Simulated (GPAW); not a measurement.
A self-consistent single point of a (001) slab of Ti (cut from fcc Ti, space group no. 225, not the hcp phase that is stable at ambient conditions; 4 atoms in the cell) with GPAW.

Method of the run: LDA (Perdew-Wang 92), GPAW PAW datasets LDA (gpaw-data 1.0.1) (plane waves; GPAW 25.7.0).

```yaml
crystal:
  lattice:
    - [2.87085, 0.00000, 0.00000]
    - [-2.87085, 2.87085, 0.00000]
    - [0.00000, 0.00000, 22.09000]
  atoms:
    - { symbol: Ti, position: [0.00000, 0.00000, 0.45405] }
    - { symbol: Ti, position: [0.00000, 0.50000, 0.36216] }
    - { symbol: Ti, position: [0.00000, 0.00000, 0.63784] }
    - { symbol: Ti, position: [0.00000, 0.50000, 0.54595] }
```

Reference input (self-consistent single point, DFT LDA (Perdew-Wang 92), plane waves, GPAW PAW datasets LDA (gpaw-data 1.0.1)): mode = pw; ecut = 850 eV; xc = LDA; kpts = 9 9 1; mesh shift (steps) = 0 0 0; occupations.name = methfessel-paxton; occupations.width = 0.05 eV; occupations.order = 1; nbands = -8; convergence.forces = 0.001 eV/Å; symmetry.symmorphic = false; symmetry.tolerance = 0.0005. This run's input differs from it in these lines:

```diff
@@ -14,3 +14,3 @@
 
-calc = GPAW(mode={'name': 'pw', 'ecut': 850},
+calc = GPAW(mode={'name': 'pw', 'ecut': 510},
             xc='LDA',
```

Output (repeated stretches shortened):

```
     iter     time        total  log10-change:
                         energy   eigst   dens  force
iter:   1 --:--:--   -30.909844
iter:   2 --:--:--   -28.957469   -0.29  -1.07
iter:   3 --:--:--   -28.544274   -1.46  -1.21
iter:   4 --:--:--   -27.948085   -0.93  -1.27
iter:   5 --:--:--   -27.604298   -0.77  -1.40
   [... 3 lines left out ...]
iter:   9 --:--:--   -27.469127   -2.06  -2.18
iter:  10 --:--:--   -27.463012   -2.73  -2.14
iter:  11 --:--:--   -27.428785   -1.81  -2.16
iter:  12 --:--:--   -27.426779   -3.12  -2.55
iter:  13 --:--:--   -27.426523c  -3.70  -2.88
iter:  14 --:--:--   -27.426188c  -3.62  -2.98
iter:  15 --:--:--   -27.426160c  -4.21  -3.20
iter:  16 --:--:--   -27.426112c  -4.52  -3.26
iter:  17 --:--:--   -27.426203c  -3.95  -3.27
   [... 4 lines left out ...]
iter:  22 --:--:--   -27.425992c  -5.96  -3.84
iter:  23 --:--:--   -27.425992c  -6.07  -3.85
iter:  24 --:--:--   -27.425994c  -6.69  -3.89
iter:  25 --:--:--   -27.426003c  -6.02  -3.93
iter:  26 --:--:--   -27.426006c  -6.07  -4.10c
iter:  27 --:--:--   -27.426002c  -6.47  -4.22c
iter:  28 --:--:--   -27.426001c  -6.66  -4.58c
iter:  29 --:--:--   -27.426001c  -7.10  -4.83c
iter:  30 --:--:--   -27.426001c  -7.53c -4.88c
iter:  31 --:--:--   -27.426001c  -7.84c -5.05c -3.11c
Converged after 31 iterations.

Dipole moment: (0.000000, -0.000000, -0.000000) |e|*Ang

Energy contributions relative to reference atoms: (reference = -92695.796237)

Kinetic:        +11.275767
Potential:      -10.485862
External:        +0.000000
XC:             -27.987037
Entropy (-ST):   -0.000773
Local:           -0.228353
SIC:             +0.000000
--------------------------
Free energy:    -27.426258
Extrapolated:   -27.426001

Showing only first 2 kpts
 Kpt  Band  Eigenvalues  Occupancy
  0    22      0.38317    2.00000
  0    23      0.53623    2.01898
  0    24      0.66767    0.09246
  0    25      1.19178   -0.00000

  1    22      0.48764    2.00029
  1    23      0.60933    1.72208
  1    24      0.69985   -0.06814
  1    25      1.31606   -0.00000

Fermi level: 0.63352

No gap
No difference between direct/indirect transitions
Energy (eV): -27.426001

Forces in eV/Ang:
  0 Ti    0.00000    0.00000   -0.66141
  1 Ti    0.00000    0.00000    0.69665
  2 Ti    0.00000    0.00000   -0.69665
  3 Ti    0.00000    0.00000    0.66141

Stress tensor:
     0.031201    -0.000000     0.000000
    -0.000000     0.031201     0.000000
     0.000000     0.000000     0.017055
Stress (GPa, Voigt): [ 4.9989  4.9989  2.7326  0.      0.     -0.    ]
```

The run converged in 31 iterations. GPAW prints stress with tension positive. Against the reference run the free energy rises by 55.6 meV/atom and the largest force hardly changes (0.696 to 0.697 eV/Å). The full log also holds: “site-packages/gpaw/utilities/gpts.py:44: UserWarning: Initial realspace grid (15,24,120) inconsistent with symmetries.”. The full log also holds: “site-packages/gpaw/utilities/gpts.py:71: UserWarning: Using symmetrized grid: (24,24,120).”.

At such cutoffs GPAW's stress carries a finite-basis (Pulay) error, which enters relaxed cells too; its log prints stress with tension positive.

The starting cell comes from a database of published, mostly measured structures (it also holds non-ambient and calculated ones), without a prior relaxation at this level. The slab is cut from that crystal, and its faces are unrelaxed. Spin polarisation is off.

Cost on one core of a shared machine: roughly 4 min.
